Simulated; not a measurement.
Functionals compared on a constructed model of the (111) surface of silicon, full As adlayer on top sites (bottom of the slab: 1 F on 1 bottom site), in the program (plane waves, PAW). The structure was relaxed with PBE; the other rows are single points on it. Cutoff 420 eV (500 eV for r2SCAN).

Set-up: 10 atoms, 14.3 Å thick at the start with caps and adatoms; mesh 8x8x1; 0.025 eV smearing; dipole correction on; 2 atoms held, the rest relaxed; held to the start's symmetry, so lower structures may exist; no spin (in PBE a spin-polarised start ends no clearly lower), no spin-orbit, no U. The slab shows no gap over 0.04 eV on its mesh. It is one candidate, not shown to be the stable structure of the face. These notes are the PBE run's.

| functional | work function of the top face (eV) | rough cost of the single point |
|---|---|---|
| PBE | 5.13 | – |
| r2SCAN | 5.32 | about 50 core-seconds (a rough figure) |

The program is a quantum-chemistry and plane-wave code.
